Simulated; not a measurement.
Base system: MgS in the rock salt structure (space group Fm-3m, No. 225; a = 5.155 Å). Axes: x, y, z lie along the cube axes.

Levels (PAW): PBE-D3(BJ) (420 eV, no spin-orbit coupling); HSE06 (420 eV, spin-orbit coupling left out).

Its gap is 2.85 eV with PBE-D3(BJ) and 3.87 eV with HSE06.

Modification: the cell is stretched by 3.71 % along x with no lateral relaxation; the atoms relax in the strained cell.

With PBE-D3(BJ) the gap becomes 2.63 eV.

If the HSE06 correction stayed the same, what would the HSE06 gap be, and what does the HSE06 run give?

A rigid correction of +1.02 eV gives 3.65 eV. The HSE06 run gives 3.62 eV, so the two effects roughly add.

Single points use the geometry relaxed with PBE-D3(BJ). HSE06 was sampled on its mesh, a few special points and the semilocal edge points, so its gap is an upper bound. Whether these cells are dynamically stable was not tested. The base started in Pnma and relaxed to Fm-3m at this level.
